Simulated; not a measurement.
The starting structures come from a database of crystals and need not be the phases stable at ambient conditions.

 Where the default PAW files enter, the runs use the earlier of the program's two default sets.

Data:

```
CELL_PARAMETERS angstrom
      3.80832     0.00000     0.00000
     -1.90416     3.29810     0.00000
      0.00000     0.00000    43.62514
ATOMIC_POSITIONS crystal
  Zn 0.00000 0.00000 0.14290
  Zn 0.66667 0.33333 0.07150
  Zn 0.00000 0.00000 0.57140
  Zn 0.33333 0.66667 0.21430
  Zn 0.33333 0.66667 0.78570
  Zn 0.66667 0.33333 0.64290
  Zn 0.66667 0.33333 0.42870
  Zn 0.00000 0.00000 0.85720
  Zn 0.66667 0.33333 0.92860
  Zn 0.00000 0.00000 0.71440
  Zn 0.66667 0.33333 0.28570
  Zn 0.00000 0.00000 0.35720
  Zn 0.33333 0.66667 0.00000
  Zn 0.33333 0.66667 0.50000
  S  0.33333 0.66667 0.55350
  S  0.66667 0.33333 0.48210
  S  0.00000 0.00000 0.19640
  S  0.66667 0.33333 0.33920
  S  0.00000 0.00000 0.91070
  S  0.33333 0.66667 0.83930
  S  0.00000 0.00000 0.76780
  S  0.33333 0.66667 0.26780
  S  0.66667 0.33333 0.69650
  S  0.00000 0.00000 0.41070
  S  0.33333 0.66667 0.05360
  S  0.00000 0.00000 0.62490
  S  0.66667 0.33333 0.98210
  S  0.66667 0.33333 0.12500
```

Space group of this cell: P3m1. The cell is taken as given.

All values below come from r2SCAN (plane waves, PAW).

The current runs along the normal of the first two printed vectors; no spin-orbit coupling. Scaled by the factor s: all lengths (ions clamped). Meshes 12×12×1 and 12×12 across the current in all rows.

```json
[
 {"s": "0.98", "mean pressure (GPa)": "5.5", "slowest mid-gap decay constant κ (1/Å)": "?"},
 {"s": "1.00", "mean pressure (GPa)": "0.1", "slowest mid-gap decay constant κ (1/Å)": "0.174"},
 {"s": "1.02", "mean pressure (GPa)": "-4.0", "slowest mid-gap decay constant κ (1/Å)": "0.162"}
]
```

Problem. Take the slope of the slowest mid-gap decay constant κ against ln s from the two given rows, extrapolate to s = 0.98, and say what the run there gives.

Solution. Slope = (0.162 − 0.174) / ln 1.02 = -0.606 1/Å. The line gives 0.174 + (-0.606) × ln 0.98 = 0.186 1/Å. The run gives 0.185 1/Å, which agrees with the line within the rounding of the given values.
